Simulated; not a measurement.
Starting geometry of a relaxation of a model of amorphous Si24O51B2, as a machine-learned potential (CHGNet) left it. It is a model cell: composition and starting density were chosen by hand, and all elements were melted together.

```
CELL_PARAMETERS angstrom
     10.47639     0.00000     0.00000
      0.00000    10.47639     0.00000
      0.00000     0.00000    10.47639
ATOMIC_POSITIONS crystal
  Si 0.62107 0.36984 0.43921
  Si 0.61641 0.07206 0.95782
  Si 0.10678 0.61529 0.33998
  Si 0.73336 0.59627 0.82219
  Si 0.00135 0.95510 0.02938
  Si 0.51340 0.94257 0.19901
  Si 0.34945 0.46526 0.39629
  Si 0.97653 0.24990 0.01708
  Si 0.98354 0.16285 0.53868
  Si 0.62049 0.36707 0.98142
  Si 0.38773 0.44705 0.12576
  Si 0.81529 0.85755 0.94666
  Si 0.24085 0.55242 0.64143
  Si 0.12247 0.81066 0.51610
  Si 0.59516 0.91194 0.49273
  Si 0.25710 0.06572 0.57816
  Si 0.77526 0.32765 0.20306
  Si 0.89642 0.43051 0.43417
  Si 0.88426 0.96097 0.53660
  Si 0.00126 0.47347 0.82611
  Si 0.37930 0.95686 0.82762
  Si 0.10951 0.49110 0.07720
  Si 0.26774 0.88659 0.09091
  Si 0.49471 0.71429 0.68133
  O  0.98598 0.85132 0.57894
  O  0.59543 0.04102 0.11065
  O  0.87118 0.54046 0.76667
  O  0.47065 0.57744 0.15455
  O  0.36051 0.97550 0.18106
  O  0.71281 0.96485 0.89637
  O  0.96433 0.32575 0.87673
  O  0.17716 0.68718 0.59356
  O  0.09282 0.76664 0.36948
  O  0.51782 0.78420 0.54098
  O  0.74965 0.89328 0.50435
  O  0.34934 0.37763 0.26357
  O  0.65015 0.47417 0.87336
  O  0.47174 0.35952 0.02874
  O  0.96354 0.88178 0.89157
  O  0.53440 0.79335 0.15319
  O  0.06718 0.58128 0.19518
  O  0.37502 0.14562 0.51205
  O  0.88653 0.39820 0.28307
  O  0.29430 0.03307 0.72427
  O  0.00521 0.54292 0.43922
  O  0.56219 0.03717 0.58096
  O  0.85031 0.22644 0.10998
  O  0.44913 0.82809 0.77687
  O  0.31500 0.73934 0.11520
  O  0.28201 0.91726 0.94038
  O  0.26195 0.58866 0.35302
  O  0.11696 0.90347 0.11861
  O  0.22473 0.92853 0.51014
  O  0.26128 0.48898 0.04809
  O  0.55660 0.94996 0.34708
  O  0.74801 0.45301 0.48411
  O  0.66457 0.28883 0.30894
  O  0.13177 0.48569 0.73517
  O  0.13403 0.15928 0.57459
  O  0.38398 0.60179 0.69068
  O  0.07402 0.34015 0.09834
  O  0.02869 0.10545 0.99735
  O  0.50402 0.47410 0.42576
  O  0.70456 0.42073 0.10175
  O  0.48252 0.05769 0.88197
  O  0.03616 0.55283 0.95534
  O  0.65763 0.22173 0.93578
  O  0.86200 0.90765 0.09262
  O  0.76446 0.71151 0.92606
  O  0.63604 0.65885 0.71717
  O  0.89000 0.08254 0.64110
  O  0.27642 0.43972 0.53488
  O  0.94660 0.05724 0.42265
  O  0.57341 0.25925 0.53876
  O  0.94845 0.31010 0.51671
  B  0.50310 0.14826 0.54300
  B  0.43862 0.70326 0.14031
```

Method: PBE, scalar-relativistic without spin-orbit coupling (plane waves to 420 eV, PAW). Sampling: the zone centre alone; Fermi-Dirac width 0.02 eV; no spin polarisation. The cell may change its shape at fixed volume.

Bonds are counted up to Si-Si 2.60 Å, Si-O 1.90 Å, Si-B 2.28 Å, O-O 1.58 Å, O-B 1.80 Å, B-B 1.97 Å. Two cations that share two anions don't count as bonded, nor two that share one unless they lie closer than Si-Si 2.38 Å, Si-B 2.09 Å, B-B 1.80 Å.

**Question.** What does the relaxation do?

**Answer.** The energy falls by 15 meV/atom in 11 steps, and the largest force component goes from 0.42 to 0.014 eV/Å. The calculation finished and met its thresholds. Stress components of up to 0.3 GPa stay. Mean coordination at one set of cut-offs (metal atoms count anions alone where O, N, F or Cl are present): Si 4.00 to 4.00, O 2.00 to 2.00, B 3.00 to 3.00.

**Question.** How do the atoms move (Å, apart from the cell's own change and a common shift)?

**Answer.** 
```csv
atom,dx,dy,dz
O38,0.14,-0.17,0.42
O35,-0.06,0.01,-0.37
O71,-0.22,-0.21,-0.17
O37,-0.20,0.17,0.19
O25,-0.17,-0.17,-0.19
O47,-0.05,-0.14,0.23
O46,-0.06,-0.01,-0.25
O64,0.25,-0.01,-0.08
O59,-0.11,-0.06,0.23
O31,-0.06,0.01,0.24
O27,0.00,0.05,0.24
O52,-0.06,-0.22,-0.07
O65,0.10,0.07,-0.20
O69,-0.12,0.15,-0.14
Si15,-0.09,0.02,-0.21
O36,-0.08,0.00,0.21
Si19,-0.06,-0.08,-0.20
O30,0.11,0.18,-0.02
O54,0.14,-0.13,0.09
Si11,0.05,-0.08,0.18
O73,0.20,0.03,0.00
Si20,-0.01,0.04,0.20
O26,-0.11,0.05,-0.16
O55,-0.14,0.04,-0.13
Si8,-0.01,-0.05,0.18
O68,-0.11,-0.12,-0.08
O62,0.05,-0.02,0.17
O41,0.17,0.02,0.00
O57,-0.10,0.13,0.02
Si10,0.07,0.04,0.14
O33,0.14,0.05,-0.05
O29,-0.11,-0.10,-0.03
O67,0.08,0.13,-0.03
Si3,0.12,0.06,-0.09
O66,0.13,0.00,0.08
O51,0.12,0.09,-0.02
Si2,0.01,0.10,-0.11
O39,0.09,0.11,0.01
O49,0.05,-0.11,-0.06
O42,-0.07,0.10,0.02
O45,0.07,-0.04,-0.10
O44,0.03,-0.12,-0.03
Si4,-0.07,0.10,0.03
Si23,0.00,-0.11,-0.04
Si21,0.10,0.00,-0.06
O63,0.01,0.11,-0.03
O48,0.11,0.00,-0.01
Si16,-0.07,-0.02,0.08
O50,0.10,0.00,0.02
Si22,0.09,-0.01,0.05
Si12,0.00,0.09,-0.05
O28,0.09,-0.05,0.01
Si1,-0.02,0.10,-0.01
O58,-0.06,-0.03,0.08
O61,-0.04,-0.02,0.09
Si6,-0.08,0.00,-0.06
Si14,-0.05,-0.03,-0.08
B76,-0.05,0.04,-0.07
O53,-0.07,0.06,0.03
O72,-0.05,0.06,0.06
O56,0.02,0.05,-0.07
Si18,0.03,-0.05,-0.07
Si7,-0.01,0.05,0.07
Si9,-0.04,-0.07,0.02
O75,-0.05,-0.06,-0.03
Si5,0.00,-0.08,0.01
O74,-0.02,0.07,0.03
B77,0.06,-0.05,0.00
O32,-0.05,-0.01,-0.06
O70,0.04,0.01,-0.06
O60,-0.06,0.01,0.02
O34,-0.05,-0.01,-0.03
Si17,0.03,0.01,0.05
O43,0.05,-0.03,0.00
Si13,-0.05,0.02,0.01
O40,0.03,0.01,0.03
Si24,0.02,0.01,-0.01
```
